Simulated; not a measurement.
rock salt BaS, (001) cell, strained to PbTe (held in plane at the lattice of PbTe): strain +2.19 and +2.19 % in plane, -0.83 % along the normal after relaxing.

```
CELL_PARAMETERS angstrom
      4.64529     0.00000     0.00000
      0.00000     4.64529     0.00000
      0.00000     0.00000     6.37491
ATOMIC_POSITIONS crystal
  Ba 0.00000 0.00000 0.00000
  S  0.50000 0.50000 0.00000
  Ba 0.50000 0.50000 0.50000
  S  0.00000 0.00000 0.50000
```

Levels used, each named beside its values: PBE (plane waves to 420 eV, PAW); PBE with spin-orbit coupling (plane waves to 420 eV, PAW); HSE06 (plane waves to 420 eV, PAW). Geometries and values that name no level are of the first. Values not marked SOC have no spin–orbit coupling; PBE gaps are too small against experiment. Its k-point mesh 7×7×5, Fermi–Dirac width 0.01 eV. HSE06 ran on meshes of its own (4×4×3); its edges and gaps are taken over the mesh and over extra points off it, mostly where PBE has its edges.

All levels ran on one geometry.

| level | mesh | gap (eV) | valence edge over the mean potential (eV) | conduction edge (eV) |
|---|---|---|---|---|
| PBE | 7×7×5 | 2.21 | 1.73 | 3.95 |
| HSE06 | 4×4×3 | 3.12 | 1.08 | 4.21 |
| PBE+SOC | 7×7×5 | 2.19 | 1.76 | 3.95 |
